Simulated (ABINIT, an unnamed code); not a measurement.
An unnamed-code input for a self-consistent single point of YAu (Cmcm, 4 atoms in the cell) (DFT, PBEsol, plane waves, PAW files made with PBE):

Unnamed-code input:
```yaml
# YAu
crystal:
  lattice:
    - [1.872990, -5.472020, 0.000000]
    - [1.872990, 5.472020, 0.000000]
    - [0.000000, 0.000000, 4.641230]
  atoms:
    - { symbol: Y, position: [0.861550, 0.138450, 0.750000] }
    - { symbol: Y, position: [0.138450, 0.861550, 0.250000] }
    - { symbol: Au, position: [0.587120, 0.412880, 0.750000] }
    - { symbol: Au, position: [0.412880, 0.587120, 0.250000] }
kpoints:
  mp_grid: { grid: [6, 6, 5] }
hamiltonian:
  xc: pbesol
  pseudopotentials: { paw: { folder: ./paw }, kind: paw }
scf:
  occupations: { method: fermi_dirac, width: 0.0073 Ry }
output:
  forces: true
  eigenvalues: true
  stress: true
```

Q: Write the same calculation as an input for ABINIT.

A: This is the input that was run; spellings and numerical settings could be chosen otherwise.

```
# YAu, PseudoDojo nc-sr-04 PBEsol standard
pp_dirpath "./"
pseudos "Y.upf, Au.upf"
acell 5.7836921098 5.7836921098 4.6412300000 Angstrom
rprim
         0.3238398525   -0.9461119119    0.0000000000
         0.3238398525    0.9461119119    0.0000000000
         0.0000000000    0.0000000000    1.0000000000
natom 4
ntypat 2
znucl 39 79
typat 1 1 2 2
xred
         0.8615500000    0.1384500000    0.7500000000
         0.1384500000    0.8615500000    0.2500000000
         0.5871200000    0.4128800000    0.7500000000
         0.4128800000    0.5871200000    0.2500000000
ecut 1034 eV
occopt 3
tsmear 0.1 eV
nband 39
kptopt 1
ngkpt 6 6 5
nshiftk 1
shiftk 0 0 0
nstep 100
toldfe 1.0e-09
prtwf 0
prtden 0
enunit 2
```

Basis, cutoffs, solver keys and any potentials are the target program's own. This input uses DFT, PBEsol, plane waves, norm-conserving pseudopotentials (PseudoDojo nc-sr-04 PBEsol standard). The width in Ry is rounded to four decimals.

The starting cell comes from a database of computed structures (which also holds hypothetical and non-ambient phases and stackings), without a prior relaxation at this level.
